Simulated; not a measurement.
Consider a 16-atom cell of (Al,Ga)N started in the wurtzite structure, site fractions Al 0.500, Ga 0.500, short-range order -0.17 in the first shell of the mixed sites (0 is random, a negative value favours unlike neighbours), space group P1 at the end. Its start:

```xyz
16
Lattice="6.3462 -0.0003 -0.0001 -0.0002 5.4954 0.0002 -0.0001 0.0002 5.1204" Properties=species:S:1:pos:R:3 pbc="T T T"
Ga     0.0108     1.8228    -0.0054
Ga     3.1614     1.8383    -0.0025
Al     1.5949     4.5840    -0.0003
Ga     4.7499     4.5763    -0.0053
Al     1.5952     0.9073     2.5541
Al     4.7507     0.9212     2.5503
Al     3.1649     3.6633     2.5542
Ga     0.0079     3.6675     2.5485
N      0.0048     1.7811     1.9622
N      3.1673     1.8416     1.9713
N      1.6305     4.6018     1.9089
N      4.7179     4.5985     1.9616
N      1.5903     0.8675     4.4603
N      4.7559     0.9239     4.4524
N      3.1312     3.6831     4.4601
N      0.0410     3.6843     4.5138
```

The mixing enthalpy is taken against the end members in the wurtzite type, relaxed in the same cell and mesh.

Calculation: PBE (plane waves to 420 eV, PAW). No spin–orbit coupling; PBE gaps are too small against experiment. Its k-point mesh 3×4×4, Fermi–Dirac width 0.01 eV.

```
end member  weight  volume per atom (Å³)  PBE gap (eV)
----------  ------  --------------------  ------------
AlN          0.500                 10.64          4.03
GaN          0.500                 11.76          1.71
```

Problem. Predict the alloy's volume, bond lengths, mixing enthalpy and gap.

Solution. 
```
Property                                                                                               Result
----------------------------------------------------------  -------------------------------------------------
volume per atom                                                                                      11.20 Å³
Ga–N bonds                                                       1.968 Å on average, from 1.952 to 1.987 (16)
Al–N bonds                                                       1.908 Å on average, from 1.894 to 1.918 (16)
mixing enthalpy per site of the mixed sublattice                                                       10 meV
departure of the mean lattice parameter from Vegard's line  under 0.15 %, inside the noise of the relaxations
PBE gap over the mesh and listed points off it                                                        2.82 eV
gap bowing from this cell (PBE)                                                                        0.2 eV
```
